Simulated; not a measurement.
Start of a relaxation of Pb-slab on PtS2 (a run towards one local minimum of the spacing) (PtS2 octahedral (1T); with S of the lower layer towards Pb of the upper; layers strained to one cell):

```xyz
7
Lattice="3.5413 0.0000 0.0000 -1.7707 3.0669 0.0000 0.0000 0.0000 31.9510" Properties=species:S:1:pos:R:3 pbc="T T T"
S      1.7707     1.0223     9.0000
Pt     0.0000     0.0000    10.2300
S      0.0000     2.0446    11.4600
Pb     1.7707     1.0223    14.3600
Pb     0.0000     2.0446    17.2237
Pb     0.0000     0.0000    20.0873
Pb     1.7707     1.0223    22.9510
```

Level of theory: PBE (plane waves to 420 eV, PAW). Spin–orbit coupling is left out. Its k-point mesh 15×15×1, Fermi–Dirac width 0.05 eV. A dipole correction is on.

Without a dispersion term the force test is met over a range of spacings. Held fixed: the whole cell; x and y of atoms 6, 7 are held; free forces relaxed under 0.012 eV/Å.

What does it relax into, and how much energy is released?

The energy falls by 0.026 eV, and the end has space group P3m1, which the start had and the run cannot lower; the largest move of an atom within the cell is 0.183 Å (Pb6).

```xyz
7
Lattice="3.5413 0.0000 0.0000 -1.7707 3.0669 0.0000 0.0000 0.0000 31.9510" Properties=species:S:1:pos:R:3 pbc="T T T"
S      1.7707     1.0223     8.8299
Pt     0.0000     0.0000    10.0822
S      0.0000     2.0446    11.3420
Pb     1.7707     1.0223    14.4308
Pb     0.0000     2.0446    17.2751
Pb     0.0000     0.0000    20.2702
Pb     1.7707     1.0223    23.0817
```
